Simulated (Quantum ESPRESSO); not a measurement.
Worked example: self-consistent single point of MgCd₂ (C2/c, 6 atoms in the cell) in Quantum ESPRESSO

Method: PBEsol, GBRV 1.5 ultrasoft (PBESOL) pseudopotentials (plane waves; Quantum ESPRESSO).

Input as run:

```fortran
&CONTROL
   calculation = 'scf'
   prefix = 'pwscf'
   outdir = './tmp'
   pseudo_dir = './'
   tprnfor = .true.
   tstress = .true.
/
&SYSTEM
   ibrav = 0
   nat = 6
   ntyp = 2
   ecutwfc = 40
   ecutrho = 200
   occupations = 'smearing'
   smearing = 'cold'
   degauss = 0.0073499
/
&ELECTRONS
   conv_thr = 1e-10
   mixing_beta = 0.4
/
ATOMIC_SPECIES
Mg    24.3050  mg_pbesol_v1.4.uspp.F.UPF
Cd   112.4140  cd_pbesol_v1.uspp.F.UPF
CELL_PARAMETERS {angstrom}
   4.5569750000    -2.6042350000     0.0000000000
   4.5569750000     2.6042350000     0.0000000000
  -3.2816510000     0.0000000000     5.3496330000
ATOMIC_POSITIONS {bohr}
Mg    7.0610793001   -4.0869352526    2.5273353093
Mg    3.9603684868    4.0869352526    7.5820059280
Cd    6.8689435791   -0.8604385034    7.4854617191
Cd    4.1525042078    0.8604385034    2.6238795181
Cd    1.0517933945   -0.8604385034    7.6785501368
Cd    9.9696543924    0.8604385034    2.4307911005
K_POINTS {automatic}
5 5 4  1 1 1
```

Output (repeated stretches shortened):

```
     Message from routine setup:
     using ibrav=0 with symmetry is DISCOURAGED, use correct ibrav instead
     G-vector sticks info
     --------------------
     sticks:   dense  smooth     PW     G-vecs:    dense   smooth      PW
     Sum        1357    1069    313                40961    29263    4765

     bravais-lattice index     =            0
     lattice parameter (alat)  =       9.9185  a.u.
     unit-cell volume          =     856.8551 (a.u.)^3
     number of atoms/cell      =            6
     number of atomic types    =            2
     number of electrons       =        68.00
     number of Kohn-Sham states=           41
     kinetic-energy cutoff     =      40.0000  Ry
     charge density cutoff     =     200.0000  Ry
     scf convergence threshold =      1.0E-10
     mixing beta               =       0.4000
     number of iterations used =            8  plain     mixing
     Exchange-correlation= SLA  PW   PSX  PSC
                           (   1   4  10   8   0   0   0)

     crystal axes: (cart. coord. in units of alat)
               a(1) = (   0.868223  -0.496175   0.000000 )
               a(2) = (   0.868223   0.496175   0.000000 )
               a(3) = (  -0.625240   0.000000   1.019245 )

     reciprocal axes: (cart. coord. in units 2 pi/alat)
               b(1) = (  0.575889 -1.007709  0.353270 )
               b(2) = (  0.575889  1.007709  0.353270 )
               b(3) = ( -0.000000  0.000000  0.981119 )

     ./mg_pbesol_v1.4.uspp.F.UPF
     Pseudo is Ultrasoft, Zval = 10.0
     Using radial grid of  821 points,  7 beta functions with:
     Q(r) pseudized with  8 coefficients,  rinner =    1.200   1.200   1.200
                                                       1.200   1.200

     ./cd_pbesol_v1.uspp.F.UPF
     Pseudo is Ultrasoft + core correction, Zval = 12.0
     Using radial grid of  889 points,  6 beta functions with:
     Q(r) pseudized with  6 coefficients,  rinner =    1.000   1.000   1.000
                                                       1.000   1.000

     atomic species   valence    mass     pseudopotential
     Mg               10.00    24.30500     Mg( 1.00)
     Cd               12.00   112.41400     Cd( 1.00)

      4 Sym. Ops., with inversion, found ( 2 have fractional translation)

   Cartesian axes

     site n.     atom                  positions (alat units)
         1        Mg     tau(   1) = (   0.7119126  -0.4120533   0.2548112  )
         2        Mg     tau(   2) = (   0.3992926   0.4120533   0.7644335  )
         3        Cd     tau(   3) = (   0.6925411  -0.0867512   0.7546998  )
         4        Cd     tau(   4) = (   0.4186641   0.0867512   0.2645450  )
         5        Cd     tau(   5) = (   0.1060440  -0.0867512   0.7741673  )
         6        Cd     tau(   6) = (   1.0051612   0.0867512   0.2450774  )

     number of k points=    30  Marzari-Vanderbilt smearing, width (Ry)=  0.0073
                       cart. coord. in units 2pi/alat
        k(    1) = (   0.1151778   0.0000000   0.1932939), wk =   0.0400000
        k(    2) = (   0.1151778   0.0000000   0.4385736), wk =   0.0400000
        k(    3) = (   0.1151778   0.0000000  -0.2972654), wk =   0.0400000
   [... 27 lines left out ...]

     Dense  grid:    40961 G-vectors     FFT dimensions: (  45,  45,  54)

     Smooth grid:    29263 G-vectors     FFT dimensions: (  40,  40,  48)

     Initial potential from superposition of free atoms

     starting charge      65.3994, renormalised to      68.0000

     negative rho (up, down):  9.563E-02 0.000E+00

     Self-consistent Calculation

     iteration #  1     ecut=    40.00 Ry     beta= 0.40
     Davidson diagonalization with overlap
     ethr =  1.00E-02,  avg # of iterations =  3.7

     negative rho (up, down):  9.225E-02 0.000E+00

     total energy              =    -708.10127353 Ry
     estimated scf accuracy    <       1.06531058 Ry

     iteration #  2     ecut=    40.00 Ry     beta= 0.40
     Davidson diagonalization with overlap
     ethr =  1.57E-03,  avg # of iterations =  2.0

     negative rho (up, down):  9.278E-02 0.000E+00

     total energy              =    -708.20077842 Ry
     estimated scf accuracy    <       0.08732301 Ry

     iteration #  3     ecut=    40.00 Ry     beta= 0.40
     Davidson diagonalization with overlap
     ethr =  1.28E-04,  avg # of iterations =  4.9

     negative rho (up, down):  9.361E-02 0.000E+00

     total energy              =    -708.21259659 Ry
     estimated scf accuracy    <       0.00854250 Ry

   [... 7 blocks of this kind left out ...]

     iteration # 11     ecut=    40.00 Ry     beta= 0.40
     Davidson diagonalization with overlap
     ethr =  4.10E-13,  avg # of iterations =  2.6

     negative rho (up, down):  9.441E-02 0.000E+00

     total energy              =    -708.21334583 Ry
     estimated scf accuracy    <          1.2E-10 Ry

     iteration # 12     ecut=    40.00 Ry     beta= 0.40
     Davidson diagonalization with overlap
     ethr =  1.75E-13,  avg # of iterations =  2.8

     negative rho (up, down):  9.441E-02 0.000E+00

     End of self-consistent calculation

          k = 0.1152 0.0000 0.1933 (  3659 PWs)   bands (ev):

   -66.1650 -66.1643 -33.1322 -33.1264 -33.1246 -33.1246 -33.1220 -33.1176
     0.5098   0.5342   0.6996   0.7852   0.7853   0.7995   0.8604   0.8768
     0.9147   0.9804   1.0048   1.0238   1.0591   1.1331   1.1579   1.2671
     1.2986   1.4259   1.4901   1.5350   1.6883   5.3582   8.9509   8.9518
     9.2373   9.7034  10.1025  11.1996  11.5862  11.7854  12.3309  12.4459
    13.1505

          k = 0.1152 0.0000 0.4386 (  3642 PWs)   bands (ev):

   -66.1648 -66.1645 -33.1300 -33.1276 -33.1246 -33.1245 -33.1213 -33.1195
     0.5529   0.5691   0.6942   0.6946   0.7581   0.7613   0.8508   0.8820
     0.9006   0.9767   1.0208   1.0656   1.0712   1.1698   1.1825   1.2767
     1.3800   1.3926   1.4772   1.4830   2.6629   3.3223   8.2913   8.9402
     9.2357  10.5155  10.8607  11.1519  11.3828  13.4944  13.5423  13.8735
    14.0726

   [... 28 blocks of this kind left out ...]

     the Fermi energy is     9.9772 ev

!    total energy              =    -708.21334583 Ry
     estimated scf accuracy    <          2.1E-12 Ry
     smearing contrib. (-TS)   =      -0.00005606 Ry
     internal energy E=F+TS    =    -708.21328978 Ry

     The total energy is F=E-TS. E is the sum of the following terms:
     one-electron contribution =    -272.83798102 Ry
     hartree contribution      =     180.80077291 Ry
     xc contribution           =    -189.35072620 Ry
     ewald contribution        =    -426.82535547 Ry

     convergence has been achieved in  12 iterations

     negative rho (up, down):  9.441E-02 0.000E+00

     Forces acting on atoms (cartesian axes, Ry/au):

     atom    1 type  1   force =     0.00000000    0.00010516    0.00000000
     atom    2 type  1   force =     0.00000000   -0.00010516    0.00000000
     atom    3 type  2   force =     0.00010804   -0.00026901    0.00007585
     atom    4 type  2   force =    -0.00010804    0.00026901   -0.00007585
     atom    5 type  2   force =    -0.00010804   -0.00026901   -0.00007585
     atom    6 type  2   force =     0.00010804    0.00026901    0.00007585

     Total force =     0.000617     Total SCF correction =     0.000004

     negative rho (up, down):  9.441E-02 0.000E+00
          total   stress  (Ry/bohr**3)                   (kbar)     P=      -13.99
  -0.00005705   0.00000000  -0.00000411           -8.39        0.00       -0.60
   0.00000000  -0.00012457   0.00000000            0.00      -18.32        0.00
  -0.00000411   0.00000000  -0.00010366           -0.60        0.00      -15.25

   JOB DONE.
```

The run converged in 12 iterations.

The starting cell comes from a database of computed structures (which also holds hypothetical and non-ambient phases and stackings), without a prior relaxation at this level.

Cost on one core of a shared machine: roughly 3 min.
